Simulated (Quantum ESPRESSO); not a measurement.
**Input and output of a self-consistent single point for LaMg6Nb (Amm2, 8 atoms in the cell) (Quantum ESPRESSO)**

Computed with PBEsol, GBRV 1.5 ultrasoft (PBESOL) pseudopotentials (plane waves; Quantum ESPRESSO 7.5).

Input as run:

```fortran
&CONTROL
    calculation = 'scf',
    prefix = 'run',
    outdir = './tmp/',
    pseudo_dir = './',
    verbosity = 'high',
    tprnfor = .true.,
    tstress = .true.,
/
&SYSTEM
    ibrav = 0,
    nat = 8,
    ntyp = 3,
    ecutwfc = 40,
    ecutrho = 320,
    occupations = 'smearing',
    smearing = 'gaussian',
    degauss = 0.0147,
/
&ELECTRONS
    conv_thr = 1e-10,
/
ATOMIC_SPECIES
La   138.9055  la_pbesol_v1.uspp.F.UPF
Mg    24.3050  mg_pbesol_v1.4.uspp.F.UPF
Nb    92.9064  nb_pbesol_v1.uspp.F.UPF
CELL_PARAMETERS {angstrom}
   5.07303400     0.00000000     0.00000000
   0.00000000     3.25044200     5.78243700
   0.00000000    -3.25044200     5.78243700
ATOMIC_POSITIONS {crystal}
La    0.00000000    0.80737000    0.80737000
Mg    0.00000000    0.81032000    0.33814000
Mg    0.00000000    0.33814000    0.81032000
Mg    0.00000000    0.33328000    0.33328000
Mg    0.50000000    0.66642000    0.18792000
Mg    0.50000000    0.18792000    0.66642000
Mg    0.50000000    0.16928000    0.16928000
Nb    0.50000000    0.68725000    0.68725000
K_POINTS {automatic}
4 3 3  0 0 0
```

Log, with long lists cut:

```
     Message from routine setup:
     using ibrav=0 with symmetry is DISCOURAGED, use correct ibrav instead
     G-vector sticks info
     --------------------
     sticks:   dense  smooth     PW     G-vecs:    dense   smooth      PW
     Sum        3061    1529    443               124371    43953    6819

     bravais-lattice index     =            0
     lattice parameter (alat)  =       9.5866  a.u.
     unit-cell volume          =    1286.9086 (a.u.)^3
     number of atoms/cell      =            8
     number of atomic types    =            3
     number of electrons       =        84.00
     number of Kohn-Sham states=           50
     kinetic-energy cutoff     =      40.0000  Ry
     charge density cutoff     =     320.0000  Ry
     scf convergence threshold =      1.0E-10
     mixing beta               =       0.7000
     number of iterations used =            8  plain     mixing
     Exchange-correlation= SLA  PW   PSX  PSC
                           (   1   4  10   8   0   0   0)

     crystal axes: (cart. coord. in units of alat)
               a(1) = (   1.000000   0.000000   0.000000 )
               a(2) = (   0.000000   0.640729   1.139838 )
               a(3) = (   0.000000  -0.640729   1.139838 )

     reciprocal axes: (cart. coord. in units 2 pi/alat)
               b(1) = (  1.000000  0.000000 -0.000000 )
               b(2) = ( -0.000000  0.780361  0.438659 )
               b(3) = (  0.000000 -0.780361  0.438659 )

     ./la_pbesol_v1.uspp.F.UPF
     Pseudo is Ultrasoft + core correction, Zval = 11.0
     Using radial grid of  995 points,  8 beta functions with:
     Q(r) pseudized with  8 coefficients,  rinner =    1.700   1.700   1.700
                                                       1.700   1.700   1.700
                                                       1.700

     ./mg_pbesol_v1.4.uspp.F.UPF
     Pseudo is Ultrasoft, Zval = 10.0
   [... lines left out ...]
         2        Mg     tau(   2) = (  0.0000000  0.8103200  0.3381400  )
         3        Mg     tau(   3) = (  0.0000000  0.3381400  0.8103200  )
         4        Mg     tau(   4) = (  0.0000000  0.3332800  0.3332800  )
         5        Mg     tau(   5) = (  0.5000000  0.6664200  0.1879200  )
         6        Mg     tau(   6) = (  0.5000000  0.1879200  0.6664200  )
         7        Mg     tau(   7) = (  0.5000000  0.1692800  0.1692800  )
         8        Nb     tau(   8) = (  0.5000000  0.6872500  0.6872500  )

     number of k points=    12  Gaussian smearing, width (Ry)=  0.0147
                       cart. coord. in units 2pi/alat
        k(    1) = (   0.0000000   0.0000000   0.0000000), wk =   0.0555556
        k(    2) = (   0.0000000  -0.2601202   0.1462196), wk =   0.2222222
        k(    3) = (   0.0000000   0.0000000   0.2924392), wk =   0.1111111
   [... 9 lines left out ...]

     Dense  grid:   124371 G-vectors     FFT dimensions: (  60,  72,  72)

     Smooth grid:    43953 G-vectors     FFT dimensions: (  40,  54,  54)

     Initial potential from superposition of free atoms

     starting charge      82.1668, renormalised to      84.0000

     negative rho (up, down):  7.761E-02 0.000E+00
     Self-consistent Calculation

     iteration #  1     ecut=    40.00 Ry     beta= 0.70
     Davidson diagonalization with overlap

---- Real-time Memory Report at c_bands before calling an iterative solver
          1157 MiB given to the printing process from OS
           146 MiB allocation reported by mallinfo(arena+hblkhd)
------------------
     ethr =  1.00E-02,  avg # of iterations =  3.8

     negative rho (up, down):  1.792E-02 0.000E+00

     total energy              =    -969.05192546 Ry
     estimated scf accuracy    <       2.66309497 Ry

     iteration #  2     ecut=    40.00 Ry     beta= 0.70
     Davidson diagonalization with overlap

---- Real-time Memory Report at c_bands before calling an iterative solver
          1237 MiB given to the printing process from OS
           167 MiB allocation reported by mallinfo(arena+hblkhd)
------------------
     ethr =  3.17E-03,  avg # of iterations =  6.1

     negative rho (up, down):  2.462E-02 0.000E+00

     total energy              =    -968.53917221 Ry
   [... lines left out ...]
     estimated scf accuracy    <       5.91385309 Ry

   [... 11 blocks of this kind left out ...]

     iteration # 15     ecut=    40.00 Ry     beta= 0.70
     Davidson diagonalization with overlap

---- Real-time Memory Report at c_bands before calling an iterative solver
          1257 MiB given to the printing process from OS
           178 MiB allocation reported by mallinfo(arena+hblkhd)
------------------
     ethr =  5.92E-12,  avg # of iterations =  4.3

     negative rho (up, down):  4.859E-02 0.000E+00

     total energy              =    -970.70581699 Ry
     estimated scf accuracy    <          3.8E-10 Ry

     iteration # 16     ecut=    40.00 Ry     beta= 0.70
     Davidson diagonalization with overlap

---- Real-time Memory Report at c_bands before calling an iterative solver
          1257 MiB given to the printing process from OS
           178 MiB allocation reported by mallinfo(arena+hblkhd)
------------------
     ethr =  4.50E-13,  avg # of iterations =  4.2

     negative rho (up, down):  4.859E-02 0.000E+00
     End of self-consistent calculation

          k = 0.0000 0.0000 0.0000 (  5507 PWs)   bands (ev):

   -68.0630 -68.0317 -67.8423 -67.8414 -67.7040 -67.7030 -47.1147 -35.0416
   -35.0389 -34.9963 -34.9962 -34.9927 -34.9840 -34.8310 -34.8182 -34.8151
   -34.8140 -34.7766 -34.7726 -34.6897 -34.6805 -34.6760 -34.6669 -34.6453
   -34.6439 -24.6008 -23.2309 -23.2105 -23.1970  -8.4624  -8.4220  -8.3606
     1.3339   4.9512   5.0258   5.1104   5.5237   6.5728   6.6262   6.6352
     6.9017   7.3092   8.0971   8.2117   8.5183   8.6820   8.9431   9.0287
     9.9428  10.1017

     occupation numbers
     1.0000   1.0000   1.0000   1.0000   1.0000   1.0000   1.0000   1.0000
     1.0000   1.0000   1.0000   1.0000   1.0000   1.0000   1.0000   1.0000
     1.0000   1.0000   1.0000   1.0000   1.0000   1.0000   1.0000   1.0000
     1.0000   1.0000   1.0000   1.0000   1.0000   1.0000   1.0000   1.0000
     1.0000   1.0000   1.0000   1.0000   1.0000   1.0000   1.0000   1.0000
     1.0000   0.9574   0.0001   0.0000   0.0000   0.0000   0.0000   0.0000
     0.0000   0.0000

          k = 0.0000-0.2601 0.1462 (  5497 PWs)   bands (ev):

   -68.0630 -68.0317 -67.8421 -67.8415 -67.7039 -67.7031 -47.1147 -35.0415
   -35.0389 -34.9963 -34.9962 -34.9926 -34.9840 -34.8287 -34.8204 -34.8149
   -34.8142 -34.7759 -34.7734 -34.6878 -34.6814 -34.6753 -34.6688 -34.6452
   -34.6440 -24.6005 -23.2309 -23.2105 -23.1972  -8.4659  -8.4219  -8.3681
     1.9158   3.4013   4.8684   5.0876   6.0408   6.1206   6.7094   7.1720
     7.2605   7.8741   8.1284   8.1679   8.4296   8.5222   9.2245   9.4999
     9.5665   9.9391

     occupation numbers
     1.0000   1.0000   1.0000   1.0000   1.0000   1.0000   1.0000   1.0000
     1.0000   1.0000   1.0000   1.0000   1.0000   1.0000   1.0000   1.0000
     1.0000   1.0000   1.0000   1.0000   1.0000   1.0000   1.0000   1.0000
     1.0000   1.0000   1.0000   1.0000   1.0000   1.0000   1.0000   1.0000
     1.0000   1.0000   1.0000   1.0000   1.0000   1.0000   1.0000   0.9964
     0.9805   0.0115   0.0000   0.0000   0.0000   0.0000   0.0000   0.0000
     0.0000   0.0000

   [... 10 blocks of this kind left out ...]

   [... lines left out ...]
     the Fermi energy is     7.5525 ev
!    total energy              =    -970.70581699 Ry
   [... lines left out ...]
     hartree contribution      =     329.40592899 Ry
     xc contribution           =    -166.75312603 Ry
     ewald contribution        =    -467.62070933 Ry

     convergence has been achieved in  16 iterations

     negative rho (up, down):  4.859E-02 0.000E+00

     Forces acting on atoms (cartesian axes, Ry/au):

     atom    1 type  1   force =     0.00000000    0.00000000   -0.01249911
     atom    2 type  2   force =     0.00000000   -0.00005312   -0.00013765
     atom    3 type  2   force =     0.00000000    0.00005312   -0.00013765
     atom    4 type  2   force =     0.00000000    0.00000000   -0.00225095
     atom    5 type  2   force =     0.00000000    0.00360433    0.00161415
     atom    6 type  2   force =     0.00000000   -0.00360433    0.00161415
     atom    7 type  2   force =     0.00000000    0.00000000    0.00247816
     atom    8 type  3   force =     0.00000000    0.00000000    0.00931889

     Total force =     0.016897     Total SCF correction =     0.000012

     negative rho (up, down):  4.859E-02 0.000E+00
          total   stress  (Ry/bohr**3)                   (kbar)     P=      -17.01
  -0.00013253   0.00000000   0.00000000          -19.50        0.00        0.00
   0.00000000  -0.00010510   0.00000000            0.00      -15.46        0.00
   0.00000000   0.00000000  -0.00010918            0.00        0.00      -16.06

   JOB DONE.
```

The run converged in 16 iterations.

The starting cell comes from a database of computed structures (which also holds hypothetical and non-ambient phases and stackings), without a prior relaxation at this level. Its lattice was rescaled by a random factor within 2.5 % of one. Spin polarisation is off.

Cost on one core of a shared machine: roughly 2 min.
